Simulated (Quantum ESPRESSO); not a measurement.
Quantum ESPRESSO 7.5, DFT, PBE, plane waves, SSSP 1.1.2 efficiency PBE: diamond-structure Ge, 2 atoms. Basis and mesh were picked for this test and aren't claimed converged.

```json
{
 "cell": "4.00, 4.00, 4.00 Å; 60, 60, 60°",
 "task": "scf",
 "k mesh": "10×10×10",
 "ecutwfc": "45 Ry",
 "ecutrho": "360 Ry",
 "occupations": "smearing",
 "smearing": "gaussian",
 "degauss": "0.005 Ry",
 "conv_thr": "2e-09 Ry",
 "tprnfor": "true",
 "tstress": "false",
 "diagonalization": "david (default)",
 "mixing_mode": "plain (default)",
 "mixing_beta": "0.7 (default)",
 "mixing_ndim": "8 (default)",
 "k-points computed": "47",
 "bands": "18",
 "electrons": "28",
 "G-vectors of the density": "35149",
 "FFT grid": "48×48×48",
 "symmetry_operations": "48"
}
```

Machine: one whole node, AMD EPYC (Zen 5), 96 cores on 1 socket, no SMT, 12 L3 cache groups; 94 cores' worth of CPU time may be used.

Times are wall-clock medians of two to five runs, from launch to exit, with nothing else on the machine. Processes are pinned to neighbouring cores unless said otherwise. The build: conda-forge: Open MPI 5.0, OpenMP, OpenBLAS 0.3.34 (pthreads), FFTW, ScaLAPACK, ELPA; another build can shift the numbers. Scratch files lie in a memory file system.

All on 48 ranks. The candidates, on 48 cores each, agree within 1.0 meV/atom in energy:
A. -nk 4
B. -nk 6
C. -nk 24
D. -nk 48
E. -nk 3
F. -nk 1
G. -nk 12

**Question.** Which choice gives the shortest wall time?

**Answer.** B and G and A, at 1.4 s to 1.5 s, level within 8 % or the scatter of repeats. At the other end F takes 1.9× as long.

```tsv
candidate	wall time	repeats	SCF iterations
B	1.4 s	3 runs within 2 %	7
G	1.5 s	3 runs within 1 %	7
A	1.5 s	3 runs within 1 %	7
C	1.7 s	3 runs within 1 %	7
E	1.7 s	3 runs within 1 %	7
D	2.1 s	3 runs within 1 %	7
F	2.7 s	3 runs within 1 %	7
```

From the slowest to the fastest: The largest move is in FFTs of H·ψ (vloc_psi): 1.0 s to 0.17 s. Launch, exit and the like take 0.62 s of the 1.4 s.
